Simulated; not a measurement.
Band structure of InAgSe2 (I-42d, 8 atoms in the cell).

```xyz
8
Lattice="-3.0360 3.0360 5.9006 3.0360 -3.0360 5.9006 3.0360 3.0360 -5.9006" Properties=species:S:1:pos:R:3 pbc="T T T"
In     3.0360     0.0000     2.9503
In     0.0000     0.0000     5.9006
Ag     0.0000     0.0000     0.0000
Ag     0.0000     3.0360     2.9503
Se     1.5180     1.4806     4.4254
Se     4.5166     1.5180     1.4751
Se     1.5180     1.5553    -1.4751
Se    -1.4806     1.5180     7.3757
```

Method: PBE (plane waves, PAW).

Settings: basis.ecutwfc = 420 eV; kpoints.mp_grid.grid = 5 5 5; hamiltonian.xc = pbe; hamiltonian.pseudopotentials = {kind: paw} (the program's default PAW files); scf.occupations.method = cold; scf.occupations.width = 0.05 eV; kpoints.band_path.npoints = 16.

The starting cell comes from a database of computed structures (which also holds hypothetical and non-ambient phases and stackings), without a prior relaxation at this level. Its lattice was rescaled by a random factor within 2.5 % of one. The run leaves only a tiny gap at Γ between the highest filled band (64) and the lowest empty one (65), smaller than the smearing width. PBE underestimates such gaps: the compound is a semiconductor.

Levels in eV from the Fermi level, bands 61 to 68:
```json
[
 {"point": "Γ", "61": "-1.92", "62": "-0.18", "63": "-0.18", "64": "-0.02", "65": "0.01", "66": "2.46", "67": "2.89", "68": "4.37"},
 {"point": "X", "61": "-0.90", "62": "-0.90", "63": "-0.53", "64": "-0.53", "65": "1.48", "66": "1.48", "67": "3.41", "68": "3.41"},
 {"point": "Y", "61": "-0.93", "62": "-0.93", "63": "-0.71", "64": "-0.71", "65": "1.70", "66": "1.70", "67": "3.75", "68": "3.75"},
 {"point": "S", "61": "-1.63", "62": "-1.38", "63": "-0.78", "64": "-0.54", "65": "2.27", "66": "2.50", "67": "2.80", "68": "3.72"},
 {"point": "Z", "61": "-1.29", "62": "-1.29", "63": "-0.95", "64": "-0.95", "65": "2.38", "66": "2.38", "67": "2.49", "68": "2.49"},
 {"point": "S1", "61": "-1.63", "62": "-1.38", "63": "-0.78", "64": "-0.54", "65": "2.27", "66": "2.50", "67": "2.80", "68": "3.72"},
 {"point": "N", "61": "-1.58", "62": "-1.28", "63": "-1.14", "64": "-0.53", "65": "2.15", "66": "2.75", "67": "3.35", "68": "4.23"},
 {"point": "P", "61": "-0.90", "62": "-0.90", "63": "-0.72", "64": "-0.72", "65": "1.81", "66": "1.81", "67": "3.09", "68": "3.09"},
 {"point": "Y1", "61": "-0.93", "62": "-0.93", "63": "-0.71", "64": "-0.71", "65": "1.70", "66": "1.70", "67": "3.75", "68": "3.75"}
]
```

At every point listed, band 64 lies below the Fermi level and band 65 above it.

Keys are those of the program.
